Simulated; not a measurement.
Base system: Nb in the bcc (W type) structure (space group Im-3m, No. 229; a = 3.311 Å; relaxed with 0.1 eV smearing). Axes: x, y, z lie along the cube axes.

The values are results of an electronic-structure code, PBE, PAW, cutoff 420 eV, no SOC, not measurements.

For the base:

The shortest interatomic distance is 5.419 bohr.

It is then changed as follows: compressive biaxial strain of 1.25 % in the plane normal to [111], as in epitaxy on a mismatched substrate; the out-of-plane cell vector and the atoms relax.

Task: What happens to the energy relative to the base and shortest interatomic distance?

Result: The energy increases by 1.6 meV/atom; the shortest interatomic distance shrinks by 0.047 bohr (5.419 bohr → 5.372 bohr).

Whether these cells are dynamically stable was not tested. The final runs are not spin-polarised.
